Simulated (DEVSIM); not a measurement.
Device: Au/ZrO2/n-Si capacitor, at 250 K.

```csv
layer (left to right),material,thickness (nm),Nd (cm⁻³)
1,ZrO2,14.0,-
2,Si,1400,1.8e17
```

Metal gate on the left, work function 5.1 eV. Fixed charge at the semiconductor interface 0 cm⁻² (in units of +e); no interface traps.

The device is made up for the run: typed textbook-type constants, with dimensions and the other settings drawn at random. Values at 300 K; Nc and Nv go as T^1.5, mobilities as T to minus their exponent, the gap by Varshni's rule with the affinity fixed.

| parameter | ZrO2 | Si |
|---|---|---|
| gap (eV) | 5.7 | 1.124 |
| affinity (eV) | 2.6 | 4.05 |
| permittivity | 25 | 11.7 |
| Nc (cm⁻³) | - | 2.86e19 |
| Nv (cm⁻³) | - | 3.1e19 |
| Varshni α (eV/K) | - | 0.000473 |
| Varshni β (K) | - | 636 |

Simulated with DEVSIM: 1D Poisson equation in equilibrium, Boltzmann statistics, complete ionisation; no quantum confinement or tunnelling. Metal contacts follow the ideal Schottky-Mott rule: no Fermi-level pinning, no interface dipoles.

**Question.** Tabulate band edges, carrier densities and field at 0.3 V on the gate.

**Answer.** Energies count from the Fermi level of the right contact; mesh points crowd at the junctions.

```csv
x (μm),Ec (eV),Ev (eV),n (cm⁻³),p (cm⁻³),field (V/cm)
0.000,2.200,-3.500,< 1e2,< 1e2,-79000
0.001202,2.191,-3.510,< 1e2,< 1e2,-79000
0.003436,2.173,-3.527,< 1e2,< 1e2,-79000
0.007460,2.141,-3.559,< 1e2,< 1e2,-79000
0.01199,2.105,-3.595,< 1e2,< 1e2,-79000
0.01357,2.093,-3.607,< 1e2,< 1e2,-79000
0.01458,0.629,-0.507,4500000,1.4e9,-170000
0.01749,0.582,-0.554,4.1e7,1.6e8,-160000
0.02264,0.503,-0.633,1.6e9,4100000,-150000
0.03418,0.354,-0.782,1.6e12,4100,-110000
0.05778,0.165,-0.971,1.0e16,< 1e2,-48000
0.1328,0.103,-1.033,1.8e17,< 1e2,-23
0.2653,0.103,-1.033,1.8e17,< 1e2,≈ 0
0.5445,0.103,-1.033,1.8e17,< 1e2,≈ 0
1.071,0.103,-1.033,1.8e17,< 1e2,≈ 0
1.252,0.103,-1.033,1.8e17,< 1e2,≈ 0
1.337,0.103,-1.033,1.8e17,< 1e2,≈ 0
1.378,0.103,-1.033,1.8e17,< 1e2,≈ 0
1.401,0.103,-1.033,1.8e17,< 1e2,≈ 0
1.409,0.103,-1.033,1.8e17,< 1e2,≈ 0
1.412,0.103,-1.033,1.8e17,< 1e2,≈ 0
1.414,0.103,-1.033,1.8e17,< 1e2,≈ 0
```
